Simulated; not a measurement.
Start of a relaxation of fcc Ir (0 0 1) on zinc-blende AlAs (0 0 1) (film strained to the substrate, started from cuts of the bulks and a machine-learned relaxation; slabs Al5As6 and Ir12, which can lie off the formulas), prepared with a machine-learned potential:

```yaml
crystal:
  lattice:
    - [4.05074, 0.00000, -0.06957]
    - [0.00000, 4.05074, -0.02398]
    - [0.83841, -1.52365, 26.18696]
  atoms:
    - { symbol: Al, position: [0.90004, 0.06847, 0.18292] }
    - { symbol: Al, position: [0.40828, 0.53018, 0.07348] }
    - { symbol: Al, position: [0.88692, 0.15525, 0.40181] }
    - { symbol: Al, position: [0.39405, 0.60701, 0.29240] }
    - { symbol: Al, position: [0.36941, 0.69742, 0.51120] }
    - { symbol: As, position: [0.89513, 0.54611, 0.12859] }
    - { symbol: As, position: [0.28843, 0.01055, 0.02231] }
    - { symbol: As, position: [0.88911, 0.63109, 0.34719] }
    - { symbol: As, position: [0.39581, 0.08452, 0.23753] }
    - { symbol: As, position: [0.86401, 0.82902, 0.56303] }
    - { symbol: As, position: [0.38018, 0.18125, 0.45638] }
    - { symbol: Ir, position: [0.34485, 0.36992, 0.68672] }
    - { symbol: Ir, position: [0.85431, 0.85507, 0.69130] }
    - { symbol: Ir, position: [0.85201, 0.34016, 0.61909] }
    - { symbol: Ir, position: [0.35783, 0.82515, 0.61601] }
    - { symbol: Ir, position: [0.33654, 0.44701, 0.82674] }
    - { symbol: Ir, position: [0.83402, 0.90229, 0.82760] }
    - { symbol: Ir, position: [0.84213, 0.37670, 0.75842] }
    - { symbol: Ir, position: [0.34601, 0.91648, 0.75760] }
    - { symbol: Ir, position: [0.34162, 0.48697, 0.96871] }
    - { symbol: Ir, position: [0.81156, 0.97129, 0.96589] }
    - { symbol: Ir, position: [0.84000, 0.43854, 0.89817] }
    - { symbol: Ir, position: [0.32536, 0.97194, 0.89405] }
```

Calculation: PBE (plane waves to 420 eV, PAW). Spin–orbit coupling is left out; the runs are not spin-polarised. Its k-point mesh 8×8×1, Fermi–Dirac width 0.05 eV.

Held fixed: cell quantities a, b, gamma; free forces relaxed under 0.04 eV/Å.

What does it relax into, and how much energy is released?

The energy falls by 0.301 eV, and the end has space group P1.

```yaml
crystal:
  lattice:
    - [4.05007, -0.00030, -0.10160]
    - [-0.00058, 4.05049, -0.05136]
    - [0.63564, -1.69925, 26.43781]
  atoms:
    - { symbol: Al, position: [0.85772, 0.08617, 0.18417] }
    - { symbol: Al, position: [0.35841, 0.53333, 0.07705] }
    - { symbol: Al, position: [0.85897, 0.19497, 0.40101] }
    - { symbol: Al, position: [0.35854, 0.64041, 0.29259] }
    - { symbol: Al, position: [0.35871, 0.74634, 0.50810] }
    - { symbol: As, position: [0.85895, 0.55900, 0.13000] }
    - { symbol: As, position: [0.35834, 0.00690, 0.02419] }
    - { symbol: As, position: [0.85885, 0.66762, 0.34681] }
    - { symbol: As, position: [0.35816, 0.11326, 0.23840] }
    - { symbol: As, position: [0.85890, 0.77787, 0.56086] }
    - { symbol: As, position: [0.35926, 0.21992, 0.45519] }
    - { symbol: Ir, position: [0.35910, 0.33846, 0.68652] }
    - { symbol: Ir, position: [0.85912, 0.83879, 0.68702] }
    - { symbol: Ir, position: [0.85880, 0.30443, 0.61689] }
    - { symbol: Ir, position: [0.35897, 0.80151, 0.61489] }
    - { symbol: Ir, position: [0.35980, 0.40887, 0.82831] }
    - { symbol: Ir, position: [0.85963, 0.90958, 0.82781] }
    - { symbol: Ir, position: [0.85925, 0.37403, 0.75678] }
    - { symbol: Ir, position: [0.35916, 0.87321, 0.75678] }
    - { symbol: Ir, position: [0.36027, 0.47963, 0.96937] }
    - { symbol: Ir, position: [0.85870, 0.97958, 0.96827] }
    - { symbol: Ir, position: [0.86009, 0.44465, 0.89829] }
    - { symbol: Ir, position: [0.35990, 0.94386, 0.89786] }
```
